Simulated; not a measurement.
Base system: RbCl in the rock salt structure (space group Fm-3m, No. 225; a = 6.699 Å).

(Cell as relaxed with PBE.)

Levels (PAW): PBE (420 eV, no spin-orbit coupling); r2SCAN (500 eV, without spin-orbit coupling).

Each level relaxes its own structure.

```json
[
 {"base": "volume per atom", "PBE": "37.58 Å³", "r2SCAN": "36.20 Å³"},
 {"base": "lattice parameter a", "PBE": "6.699 Å", "r2SCAN": "6.616 Å"},
 {"base": "band gap", "PBE": "4.83 eV", "r2SCAN": "5.55 eV"}
]
```

One thing is altered: full substitution Rb → K; the structure is relaxed again.

```tsv
quantity	PBE	r2SCAN
band gap	5.05 eV	___
shift of the gap caused by the change	+0.21 eV	___
lattice parameter a	6.381 Å	___
```

**Question.** Predict the r2SCAN column.

**Answer.** 
- band gap, r2SCAN: 5.83 eV
- shift of the gap caused by the change, r2SCAN: +0.28 eV
- lattice parameter a, r2SCAN: 6.293 Å

PBE's band gap lies 0.78 eV below r2SCAN's; PBE's shift of the gap caused by the change lies 0.063 eV below r2SCAN's; PBE's lattice parameter a lies 0.0887 Å above r2SCAN's (1.4 %). Neither level is exact; r2SCAN is the comparison here, not a measurement.

Stability against distortions was not tested.
